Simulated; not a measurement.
## Equilibrium volume per atom of TaSe₂ (P6₃/mmc, No. 194) at several levels of theory

**Question.** Put these levels in order of the equilibrium volume per atom that they give for TaSe₂ (P6₃/mmc, No. 194), smallest first: LDA, PBE, rVV10.

**Answer.** LDA (20.30 Å³/atom), rVV10 (22.70 Å³/atom), PBE (24.90 Å³/atom)

Density-functional levels without +SOC have no spin–orbit coupling. K meshes differ between the levels. The program's density-functional and Hartree–Fock values are scalar-relativistic unless marked +SOC, with PAW data made under PBE.
